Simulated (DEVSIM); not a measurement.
Structure: abrupt CdTe p-n junction, at 300 K.

```csv
layer (left to right),material,thickness (μm),Nd (cm⁻³),Na (cm⁻³),τn (s),τp (s)
1,CdTe,0.150,-,3.2e17,7.9e-10,7.9e-10
2,CdTe,15.0,1.4e15,-,7.9e-10,7.9e-10
```

Left contact: ohmic. Right contact: ohmic. Voltage is applied to the left contact. Recombination: SRH at mid-gap, radiative, Auger. Mobility is μmin + (μ − μmin)/(1 + (N/Nref)^α).

This is a model device: material constants are rounded textbook-type values typed into the input, and sizes, dopings and lifetimes were drawn at random. Values at 300 K.

| parameter | CdTe |
|---|---|
| gap (eV) | 1.5 |
| affinity (eV) | 4.28 |
| permittivity | 10.2 |
| Nc (cm⁻³) | 8e17 |
| Nv (cm⁻³) | 1.8e19 |
| μn (cm²/Vs) | 1000 |
| μp (cm²/Vs) | 80 |
| μn,min | 100 |
| μp,min | 10 |
| Nref,n | 1e17 |
| Nref,p | 1e17 |
| αn | 0.6 |
| αp | 0.6 |
| B (cm³/s) | 1e-10 |
| Cn (cm⁶/s) | 1e-30 |
| Cp (cm⁶/s) | 1e-30 |

DEVSIM, 1D drift-diffusion, Boltzmann statistics, complete ionisation; no tunnelling, impact ionisation, image-force lowering or self-heating.

Q: Tabulate band edges, carrier densities and field at 1.1 V on the left contact.

A: Energies count from the Fermi level of the right contact; mesh points crowd at the junctions.

```tsv
x (μm)	Ec (eV)	Ev (eV)	n (cm⁻³)	p (cm⁻³)	field (V/cm)
0.000	0.296	-1.204	< 1e2	3.2e17	≈ 0
0.01981	0.296	-1.204	3.3e11	3.2e17	≈ 0
0.05051	0.296	-1.204	8.4e11	3.2e17	≈ 0
0.09183	0.296	-1.204	1.5e12	3.2e17	≈ 0
0.1330	0.293	-1.207	2.4e12	2.9e17	-3700
0.1510	0.266	-1.234	7.6e12	1.0e17	-31000
0.1740	0.220	-1.280	4.5e13	1.7e16	-14000
0.2436	0.166	-1.334	3.7e14	2.1e15	-4600
0.3516	0.138	-1.362	1.1e15	6.0e14	-1300
0.5587	0.129	-1.371	1.6e15	2.7e14	-37
0.9558	0.131	-1.369	1.5e15	1.0e14	58
2.076	0.135	-1.365	1.4e15	6.6e12	25
3.866	0.139	-1.361	1.4e15	7.4e10	23
7.297	0.146	-1.353	1.4e15	1.5e7	22
11.70	0.156	-1.344	1.4e15	280	22
13.36	0.160	-1.340	1.4e15	< 1e2	22
14.23	0.162	-1.338	1.4e15	< 1e2	22
14.68	0.163	-1.337	1.4e15	< 1e2	22
14.97	0.164	-1.336	1.4e15	< 1e2	22
15.07	0.164	-1.336	1.4e15	< 1e2	22
15.12	0.164	-1.336	1.4e15	< 1e2	22
15.15	0.164	-1.336	1.4e15	< 1e2	22
```
